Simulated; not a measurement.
System: cubic perovskite CsCdF3. Method: B3LYP (VWN-RPA form) (plane waves, PAW).

Input:

Input:
```yaml
crystal:
  lattice:
    - [4.4712877245, 0.0, 0.0]
    - [0.0, 4.4712877245, 0.0]
    - [0.0, 0.0, 4.4712877245]
  atoms:
    - { symbol: Cs, position: [0.0, 0.0, 0.0] }
    - { symbol: Cd, position: [0.5, 0.5, 0.5] }
    - { symbol: F, position: [0.5, 0.0, 0.5] }
    - { symbol: F, position: [0.0, 0.5, 0.5] }
    - { symbol: F, position: [0.5, 0.5, 0.0] }
basis:
  ecutwfc: 460
  ecutrho_ratio: 4
  xc_grid: 2
kpoints:
  mp_grid: { grid: [6, 6, 6] }
hamiltonian:
  xc: b3lyp
  dispersion: none
  pseudopotentials: { kind: paw }
scf:
  occupations: { method: fermi_dirac, width: 0.01 }
  convergence: { dr2_threshold: 0.0000000005 }
output:
  forces: true
  stress: true
  eigenvalues: true
```

Output (set-up and result lines):

```
WARN output.stress: scf.exx.energy_threshold = 1e-6 eV is looser than the 5e-8 eV advised for a stress under a hybrid functional (1e-8 eV for each atom of the …
Crystal: 5 atoms, lattice volume = 89.392 Å³
Basis set: ecut = 460 eV, 2007 PW (Γ), exchange–correlation on 64×64×64 points (8 copies of the dense FFT grid, shifted against one another)
Bands: 30, of which v1, the nominal top of the filled ones, is band 25 counted from 1 (24 counted from 0)
Symmetry: 48 space group operations
Space group: Pm-3m (ITA 221), of the structure as read, at distance tolerance 4.5e-5 Å
k-points: 20 of 216
Functional: x = 0.1 slater + 0.9 b88, c = 0.19 vwn_rpa + 0.81 lyp, warm-up for x = 0.08 slater + 0.72 b88 + 0.2 exact, c = 0.19 vwn_rpa + 0.81 lyp
SCF iter   1: F=—  HF=-16385.131831 eV  |F-HF|=—  |Δ(HF+E_count)|=         —  Δρ=1.00e-2  dr2=4.22e-2
SCF iter   2: F=—  HF=-16385.123873 eV  |F-HF|=—  |Δ(HF+E_count)|=   7.96e-3  Δρ=5.04e-3  dr2=1.70e-2
  ...
Crystal: 5 atoms, lattice volume = 89.392 Å³
Initial density: handed on by an earlier stage of this run
Functional: x = 0.08 slater + 0.72 b88 + 0.2 exact, c = 0.19 vwn_rpa + 0.81 lyp
Crystal: 5 atoms, lattice volume = 89.392 Å³
SCF iter   4: F=—  HF=-16392.105743 eV  |F-HF|=—  |Δ(HF+E_count)|=   1.13e-8  Δρ=1.76e-6  dr2=2.03e-9
SCF iter   5: F=-16392.105743 eV  HF=-16392.105743 eV  |F-HF|=2.44e-10  |Δ(HF+E_count)|=  5.64e-10  Δρ=6.12e-7  dr2=2.55e-10
SCF 3 converged in 5 iterations: F = -16392.105743 eV  dr2 = 2.55e-10
Free energy (F): -16392.105743 eV
Internal energy: -16392.105743 eV  (E = F + TS)
E sigma→0 (E₀):  -16392.105743 eV
Fermi energy:    6.380963 eV
--- Stress (GPa, compression-positive) ---
        3.217304       0.000000       0.000000
        0.000000       3.217304       0.000000
        0.000000       0.000000       3.217304
  P = ⅓ Tr σ = 3.2173 GPa (32.173 kbar)
```

The cell is one volume of an energy–volume scan, off the minimum.

The PAW data were made under PBE.

Note: this is a single point on the ideal cubic structure, with no relaxation; distortions that lower the symmetry were not tried.

The result took about 3 core-minutes (a rough figure).
